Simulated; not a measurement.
```yaml
crystal:
  lattice:
    - [2.94007, 0.00000, 0.00000]
    - [-1.47004, 2.54618, 0.00000]
    - [0.00000, 0.00000, 28.85024]
  atoms:
    - { symbol: Au, position: [0.00000, 0.00000, 0.00000] }
    - { symbol: Au, position: [0.33333, 0.66667, 0.08361] }
    - { symbol: Au, position: [0.66667, 0.33333, 0.16680] }
    - { symbol: Au, position: [0.00000, 0.00000, 0.25000] }
    - { symbol: Au, position: [0.33333, 0.66667, 0.33320] }
    - { symbol: Au, position: [0.66667, 0.33333, 0.41639] }
    - { symbol: Au, position: [0.00000, 0.00000, 0.50000] }
    - { symbol: Au, position: [0.66667, 0.33333, 0.58361] }
    - { symbol: Au, position: [0.33333, 0.66667, 0.66680] }
    - { symbol: Au, position: [0.00000, 0.00000, 0.75000] }
    - { symbol: Au, position: [0.66667, 0.33333, 0.83320] }
    - { symbol: Au, position: [0.33333, 0.66667, 0.91639] }
```

Computed with PBE (plane waves to 420 eV, PAW). Scalar-relativistic, without spin–orbit coupling. Its k-point mesh 27×27×4, Fermi–Dirac width 0.1 eV.

Task: This stack holds a planar fault. Which, and at what energy?

Result: 2 × twin boundary in 3C of Au, layers hccccchccccc; about 15 mJ/m² each.
